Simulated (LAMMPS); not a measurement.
Symmetric tilt boundaries about [001] in Si (diamond structure) at 0 K, each the lowest of many starting structures.

Model: classical force field (static), pair style tersoff, file SiCGe.tersoff (SiCGe.tersoff-Si(D)-Ge) (LAMMPS).

| rotation (°) | energy | Σ | excess volume | plane |
|---|---|---|---|---|
| 31.9 | 0.890 J/m² | 53 | 0.10 Å | (720) |
| 53.1 | 0.661 J/m² | 5 | 0.06 Å | (210) |
| 77.3 | 1.12 J/m² | 41 | 0.21 Å | (540) |
| 79.6 | 0.747 J/m² | 61 | 0.08 Å | (650) |

Caution (rows 31.9; 77.3; 79.6): the lowest energy was reached by under three starts, so a lower structure may have been missed.
